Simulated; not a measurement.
# NH2 on the 1x1 (111) surface of fcc Ag, one in a 2x2 cell, started at the site 'bridge Ag-Ag (span 2.9 Å)'

The numbers are results of r2SCAN, at the PBE geometry and the start's symmetry (plane waves to 500 eV, PAW), not measurements.

Set-up: 19 atoms, 7.1 Å thick at the start under the adsorbate (thin: gaps and levels are the slab's own); mesh 6x6x1; 0.1 eV smearing; dipole correction on; single point; on the structure that PBE left under its start's symmetry; spin-polarised, no spin-orbit, no U, no dispersion correction. The starting moment vanished. The program's check for a lower electronic state was not made. At the end it is bonded to 2 Ag. In PBE it is, or lies within 0.03 eV of, the lowest of the starts that converged; the order may differ at this level.

* **adsorption energy against NH3(g) − ½ H2(g) at the same level**: 17.3 kcal/mol
* **work function of the top face**: 3.88 eV
* **change of the work function**: -0.52 eV
* **change of the step from the bottom to the top vacuum level, against the clean slab**: -0.54 eV
* **height of the binding atom over the mean of the host atoms within 0.3 Å of the top one**: 176.7 pm
* **magnetic moment of the cell**: 0.00 μB
* **nearest host atoms of the binding atom**: Ag at 2.23 Å, Ag at 2.23 Å, Ag at 3.16 Å
* **cost**: very roughly 24 core-minutes

A negative adsorption energy means that the adsorbate is more stable on the surface than in its reference.
